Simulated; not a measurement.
The reference is HfB2 (space group P6/mmm, No. 191; relaxed with 0.1 eV smearing).

```yaml
crystal:
  lattice:
    - [3.14568, 0.00000, 0.00000]
    - [-1.57284, 2.72424, 0.00000]
    - [0.00000, 0.00000, 3.48634]
  atoms:
    - { symbol: Hf, position: [0.00000, 0.00000, 0.00000] }
    - { symbol: B, position: [0.33333, 0.66667, 0.50000] }
    - { symbol: B, position: [0.66667, 0.33333, 0.50000] }
```

Cartesian axes are those of the cell as printed.

The values are results of Kohn–Sham DFT with the PBE functional, run with PAW and 420 eV plane waves, spin-orbit coupling left out, not measurements.

For the base:

| Property | Result |
|---|---|
| Pressure | 0.0 GPa |

Now apply this change: a pure shear with ε_xz = ε_zx = 0.0252; the atoms relax in the strained cell.

Problem. What does the calculation give for the energy relative to the base and pressure after the change?

Solution. The energy goes up by 20 meV/atom; the pressure (mean of the normal stresses, compression positive) goes from zero to 0.8 GPa.

No phonon test of stability was made. All final runs are without spin polarisation.
